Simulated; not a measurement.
GaSe with two functionals, uniaxial strain ε_yy = +3.09 %

Consider GaSe in the beta-GaS type structure (space group P6_3/mmc, No. 194; a = 3.769 Å, c = 15.964 Å; layered, stacked along the Cartesian z axis). Axes: x lies along a and z along c of the hexagonal cell.

(Cell as relaxed with PBE-D3(BJ).)

Levels (PAW, earlier PAW set): PBE-D3(BJ) (420 eV, no spin-orbit coupling); r2SCAN+rVV10 (500 eV, no spin-orbit coupling).

Each level relaxes its own structure.

| base | PBE-D3(BJ) | r2SCAN+rVV10 |
|---|---|---|
| volume per atom | 24.55 Å³ | 24.57 Å³ |
| lattice parameter a | 376.9 pm | 375.3 pm |
| band gap | 0.87 eV | 1.47 eV |

The change: uniaxial strain ε_yy = +3.09 %, all other strain components held at zero; the atoms relax in the strained cell.

```csv
quantity,PBE-D3(BJ),r2SCAN+rVV10
energy relative to the base (free energy F),+6.4 meV/atom,+7.1 meV/atom
"pressure (mean of the normal stresses, compression positive)",-1.19 GPa,-1.31 GPa
gap character,direct at Γ,direct at Γ
```

PBE-D3(BJ)'s energy relative to the base lies 0.7 meV/atom below r2SCAN+rVV10's; PBE-D3(BJ)'s pressure lies 0.12 GPa above r2SCAN+rVV10's; the two agree on the gap character. Neither level is exact; r2SCAN+rVV10 is the comparison here, not a measurement.

No phonon test of stability was made. k-point labels follow each cell's own Brillouin zone.
